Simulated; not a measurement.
**Response to strain in GaN**

The reference is GaN in the wurtzite structure (space group P6_3mc, No. 186; a = 3.2186 Å, c = 5.2435 Å). Axes: x lies along a and z along c of the hexagonal cell.

Strains are applied to the cell and any free atomic positions relax; under biaxial strain the out-of-plane vector relaxes too; under stress the whole cell relaxes.

The values are results of DFT with PBE, PAW potentials and a 420 eV plane-wave cutoff, scalar-relativistic without spin-orbit coupling, earlier PAW set, not measurements.

Notes on the quantities. pressure: mean of the normal stresses, compression positive; energy relative to the base: free energy F.

```json
[
 {"change": "base", "shortest interatomic distance": "1.967 Å", "pressure": "0.00 GPa", "electron mass": "0.14 mₑ along c, 0.16 mₑ across (at Γ)", "energy relative to the base": "0 meV/atom"},
 {"change": "biaxial strain +0.82 %, plane normal [001], relaxed out of plane", "shortest interatomic distance": "1.978 Å", "pressure": "-2.11 GPa", "electron mass": "0.14 mₑ out of plane, 0.15 mₑ in plane (at Γ)", "energy relative to the base": "–"},
 {"change": "isotropic strain +0.86 %", "shortest interatomic distance": "1.984 Å", "pressure": "-4.17 GPa", "electron mass": "0.13 mₑ along c, 0.15 mₑ across (at Γ)", "energy relative to the base": "+4.1 meV/atom"},
 {"change": "isotropic strain +3.74 %", "shortest interatomic distance": "2.040 Å", "pressure": "-14.80 GPa", "electron mass": "(withheld)", "energy relative to the base": "+70 meV/atom"},
 {"change": "isotropic strain +4.11 %", "shortest interatomic distance": "2.048 Å", "pressure": "(withheld)", "electron mass": "(withheld)", "energy relative to the base": "+83 meV/atom"},
 {"change": "uniaxial stress, 1 GPa compression along x", "shortest interatomic distance": "1.965 Å", "pressure": "–", "electron mass": "(withheld)", "energy relative to the base": "+0.1 meV/atom"}
]
```

Task: Complete the table.

Result: 
- isotropic strain +3.74 %, electron mass: 0.090 mₑ along c, 0.100 mₑ across (at Γ)
- isotropic strain +4.11 %, pressure: -15.84 GPa
- isotropic strain +4.11 %, electron mass: 0.085 mₑ along c, 0.094 mₑ across (at Γ)
- uniaxial stress, 1 GPa compression along x, electron mass: 0.14 mₑ along z, 0.16 mₑ across (at Γ)

The levels and masses belong to the bands next to the band gap. Masses are band curvatures over ±0.01 Å⁻¹ around the edge. Beyond what the load breaks, stability against distortions was not tested.
